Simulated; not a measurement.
Substrate model: Si(100) 2x1 dimer surface, one row of 4 dimers, 5 layers, bottom layer H-capped and fixed, every top atom capped by H; cell 7.7 x 15.3 Å; two neighbouring H replaced by OH; about 5 Å thick over the host's atoms, 24 atoms held; the lower dihydride is canted and the layers over it are shifted sideways by a few tenths of an Å, alike in all states. Method: PBE-D3(BJ) (plane waves to 420 eV, PAW). Sampling: 2x1x1 k points. The slab states were run without spin polarisation. Slab thickness, cell and mesh are as stated and are not converged limits. All energies are electronic energies at 0 K, without vibrations. Each state was relaxed from one prepared geometry.

End state of this step: H2O attacks the fragment of B2H6 (once exchanged) and H2 forms. Atoms near the product:

```csv
atom,x (Å),y (Å),z (Å)
Si(3),4.079,4.473,7.610
H(30),1.134,4.454,9.013
H(31),4.629,4.456,9.006
O(62),4.783,8.289,9.114
O(64),1.292,8.308,9.241
H(65),0.383,8.530,9.523
B(a0),4.542,9.043,10.251
B(a1),6.000,9.495,11.210
H(a2),5.440,10.187,10.315
H(a3),5.303,8.446,11.329
H(a5),2.691,6.347,10.781
H(a6),7.071,9.161,10.784
H(a7),5.906,10.097,12.237
O(b0),3.325,9.467,10.687
H(b1),3.292,5.893,10.781
H(b2),2.555,9.061,10.219
```

Q: What energy does it take to move H2 into the gas, one a cell, with the surface relaxed behind it, and what are its closest contacts before it leaves?

A: 0.08 eV. Its closest contacts to the rest of the cell: H(b1)...H(31) 2.65 Å, H(a5)...H(b2) 2.78 Å, H(a5)...O(64) 2.86 Å.
